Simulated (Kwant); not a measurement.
Kwant, Hückel tight-binding model, one pz orbital an atom, one spin, coherent transport at 0 K. Conductance is in e²/h.

Device: π system c1ccc2c(c1)c1ccccc1c1ccccc21 between two chain leads. The π system is taken as planar. Atoms are numbered from 0 in the order of the SMILES. Site energies (eV, carbon 0): [0.0, 0.0, 0.0, 0.0, 0.0, 0.0, 0.0, 0.0, 0.0, 0.0, 0.0, 0.0, 0.0, 0.0, 0.0, 0.0, 0.0, 0.0]. Bonds (i, j, β in eV): (0,1,-3) (1,2,-3) (2,3,-3) (3,4,-3) (4,5,-3) (4,6,-3) (6,7,-3) (7,8,-3) (8,9,-3) (9,10,-3) (10,11,-3) (11,12,-3) (12,13,-3) (13,14,-3) (14,15,-3) (15,16,-3) (16,17,-3) (5,0,-3) (11,6,-3) (17,12,-3) (17,3,-3). Leads: chains of hopping −4.5 eV, joined by −0.6 eV to atoms 0 and 5.

Site energies and bond integrals are typed Hückel values.

Sweep values stay those of the base run.

One input was changed, with this effect: transmission at E = 0 0.00088 → < 1e-12.

Question: Which change was it?
(A) contacts moved from atoms [0, 5] to [2, 10]
(B) contacts moved from atoms [0, 5] to [0, 10]
(C) contacts moved from atoms [0, 5] to [2, 5]
(D) contacts moved from atoms [0, 5] to [0, 14]
(E) contacts moved from atoms [0, 5] to [0, 13]
(F) contacts moved from atoms [0, 5] to [0, 8]

Answer: E, contacts moved from atoms [0, 5] to [0, 13]
